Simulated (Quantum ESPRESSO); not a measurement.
**Zone-centre phonon calculation of ZnPd (P4/mmm, 2 atoms in the cell) at several settings**

```
CELL_PARAMETERS angstrom
      2.89914     0.00000     0.00000
      0.00000     2.89914     0.00000
      0.00000     0.00000     3.34600
ATOMIC_POSITIONS crystal
  Zn 0.50000 0.50000 0.50000
  Pd 0.00000 0.00000 0.00000
```

Base: PBEsol, GBRV 1.5 ultrasoft (PBESOL) pseudopotentials run with Quantum ESPRESSO. Its settings: ecutwfc = 50 Ry; ecutrho = 400 Ry; occupations = smearing; smearing = methfessel-paxton; degauss = 0.019992 Ry; potentials = {Zn: zn_pbesol_v1.uspp.F.UPF, Pd: pd_pbesol_v1.4.uspp.F.UPF}; K_POINTS = automatic 9 9 8 0 0 0; conv_thr = 1e-10 Ry; mixing_beta = 0.7. Starting volume 14.06 Å³ per atom.

Each line gives the change from the base single point and the result:

- conv_thr: 1e-10 Ry → 7.3e-06 Ry; pseudopotentials: {Zn: zn_pbesol_v1.uspp.F.UPF, Pd: pd_pbesol_v1.4.uspp.F.UPF} → {Zn: zn_lda_v1.uspp.F.UPF, Pd: pd_lda_v1.4.uspp.F.UPF}; ph.x.tr2_ph: default → 1e-14; ph.x.fildyn: default → dyn.G; dynmat.x.fildyn: default → dyn.G; dynmat.x.asr: default → crystal [DFT, LDA (PZ), plane waves, GBRV 1.5 ultrasoft (LDA) pseudopotentials]: zone-centre frequencies (cm⁻¹; negative means imaginary) 0, 0, 0, 184, 184, 208.
- ecutwfc: 50 Ry → 35 Ry; ecutrho: 400 Ry → 280 Ry; pseudopotentials: {Zn: zn_pbesol_v1.uspp.F.UPF, Pd: pd_pbesol_v1.4.uspp.F.UPF} → {Zn: zn_lda_v1.uspp.F.UPF, Pd: pd_lda_v1.4.uspp.F.UPF}; ph.x.tr2_ph: default → 1e-14; ph.x.fildyn: default → dyn.G; dynmat.x.fildyn: default → dyn.G; dynmat.x.asr: default → crystal [DFT, LDA (PZ), plane waves, GBRV 1.5 ultrasoft (LDA) pseudopotentials]: pressure -15.41 GPa; zone-centre frequencies (cm⁻¹; negative means imaginary) 0, 0, 0, 163, 163, 190.
- pseudopotentials: {Zn: zn_pbesol_v1.uspp.F.UPF, Pd: pd_pbesol_v1.4.uspp.F.UPF} → {Zn: zn_lda_v1.uspp.F.UPF, Pd: pd_lda_v1.4.uspp.F.UPF}; ph.x.tr2_ph: default → 1e-14; ph.x.fildyn: default → dyn.G; dynmat.x.fildyn: default → dyn.G; dynmat.x.asr: default → crystal [DFT, LDA (PZ), plane waves, GBRV 1.5 ultrasoft (LDA) pseudopotentials]: pressure -9.72 GPa; zone-centre frequencies (cm⁻¹; negative means imaginary) 0, 0, 0, 163, 163, 190.

The starting cell comes from a database of published, mostly measured structures (it also holds non-ambient and calculated ones), without a prior relaxation at this level. Spin polarisation is off. In the base run, with a pressure of about -4 GPa the cell is away from its equilibrium volume at this level.

Frequencies belong to this unrelaxed cell. Those in the first line are an artefact of its loose SCF threshold: with 1e-10 Ry and all else equal, the optical modes lie at 163, 163 and 190 cm⁻¹. The pressure of -15.41 GPa at 35 Ry is an artefact too: the cutoff is too low for the stress (Pulay stress), and 50 Ry gives -9.72 GPa with all else equal, while the frequencies hardly change.
